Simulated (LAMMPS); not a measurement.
SiC (zinc blende) at 100 K and zero pressure, started from the crystal, with several potentials, in cells of their own sizes.

Potentials compared:
- MEAM SiC.meam: classical MD, pair style meam, file SiC.meam (LAMMPS)
- SiC.edip: classical MD, pair style edip/multi, file SiC.edip (LAMMPS)
- SiC.gw: classical MD, pair style gw, file SiC.gw (LAMMPS)
- SiC.vashishta: classical MD, pair style vashishta, file SiC.vashishta (LAMMPS); P. Vashishta, R. K. Kalia, A. Nakano, and J. P. Rino. J. Appl. Phys. 101, 103515 (2007).
- SiCGe.tersoff-Si(D)-C: classical MD, pair style tersoff, file SiCGe.tersoff (SiCGe.tersoff-Si(D)-C) (LAMMPS); Tersoff, Phys Rev B, 39, 5566 (1989)
- SiC_1994.tersoff: classical MD, pair style tersoff, file SiC_1994.tersoff (LAMMPS); Tersoff, Phys Rev B, 49, 16349 (1994)
- SiC_Erhart-Albe.tersoff: classical MD, pair style tersoff, file SiC_Erhart-Albe.tersoff (LAMMPS); Erhart and Albe, Phys Rev B, 71, 035211 (2005)

| potential | state | volume | first peak of g(r), C-Si | coordination number of C by Si | mean phonon frequency | rough cost (ms per atom and simulated ps) |
|---|---|---|---|---|---|---|
| SiC.edip | crystal; no diffusion seen in 30 ps | 10.3869 ± 0.0001 Å³/atom | 1.90 Å, height 29.2 | 4.00 (counted to 2.58 Å) | 20.6 THz | 3 to 10 |
| MEAM SiC.meam | crystal; no diffusion seen in 21 ps | 10.3898 ± 0.0001 Å³/atom | 1.90 Å, height 33.5 | 4.00 (counted to 2.54 Å) | 26.9 THz | 10 to 30 |
| SiC.gw | crystal; no diffusion seen in 30 ps | 10.3683 ± 0.0001 Å³/atom | 1.89 Å, height 26.5 | 4.00 (counted to 2.58 Å) | 17.6 THz | 3 to 10 |
| SiCGe.tersoff-Si(D)-C | crystal; no diffusion seen in 30 ps | 10.1137 ± 0.0001 Å³/atom | 1.87 Å, height 27.5 | 4.00 (counted to 2.50 Å) | 20.9 THz | 3 to 10 |
| SiC_1994.tersoff | crystal; no diffusion seen in 30 ps | 9.8861 ± 0.0003 Å³/atom | 1.86 Å, height 33.5 | 4.00 (counted to 2.50 Å) | 24.3 THz | 3 to 10 |
| SiC_Erhart-Albe.tersoff | crystal; no diffusion seen in 30 ps | 10.3730 ± 0.0001 Å³/atom | 1.89 Å, height 27.5 | 4.00 (counted to 2.58 Å) | 20.1 THz | 3 to 10 |
| SiC.vashishta | crystal; no diffusion seen in 30 ps | 10.3757 ± 0.0001 Å³/atom | 1.89 Å, height 26.4 | 4.00 (counted to 2.58 Å) | 18.9 THz | 10 to 30 |

Costs are rough: whole-run CPU time with set-up and analysis, from shared machines, in bands a factor of about three wide.

Caution: nuclei are classical, which matters for such light atoms.

States go by the mean squared displacement: a species diffuses where it passes 1.5 Å², still rises and gives D over 1e-6 cm²/s; a crystal has left its structure where atoms lie 0.35 Å off their sites on average or a cubic box changes its shape by 3 %, or the axial ratios of another lie 8 % off the starting cell's, which the potential's own relaxation can also do.

The ± values are statistical; the model's systematic error is not in them.
